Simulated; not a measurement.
**BN: uniaxial strain ε_zz = +3.03 %**

Base system: BN in the h-BN type structure (space group P6_3/mmc, No. 194; a = 2.5064 Å, c = 6.6138 Å; layered, stacked along the Cartesian z axis). Axes: x lies along a and z along c of the hexagonal cell.

Perturbation: the cell is stretched by 3.03 % along z with no lateral relaxation, atoms relaxed at fixed cell.

Method: PBE-D3(BJ), PAW, 420 eV (no spin-orbit coupling). Settings: 15×15×5 k-points, 0.05 eV Fermi–Dirac smearing.

```json
[
 {"quantity": "space group", "base": "P6_3/mmc (No. 194)", "changed": "P6_3/mmc (No. 194)", "shift": "–"},
 {"quantity": "shortest interatomic distance", "base": "1.447 Å", "changed": "1.447 Å", "shift": "0.000 Å"},
 {"quantity": "energy relative to the base (free energy F)", "base": "0 meV/atom", "changed": "+0.7 meV/atom", "shift": "+0.7 meV/atom"},
 {"quantity": "pressure (mean of the normal stresses, compression positive)", "base": "0.0 kbar", "changed": "-2.0 kbar", "shift": "-2.0 kbar"},
 {"quantity": "band gap (an upper bound: an edge found on the path is not a true extremum; the changed cell)", "base": "4.24 eV", "changed": "4.30 eV", "shift": "+0.06 eV"},
 {"quantity": "stress (xx, yy, zz, yz, xz, xy; compression positive)", "base": "–", "changed": "(0.06, 0.06, -0.73, 0.00, 0.00, 0.00) GPa", "shift": "–"}
]
```

Whether these cells are dynamically stable was not tested.
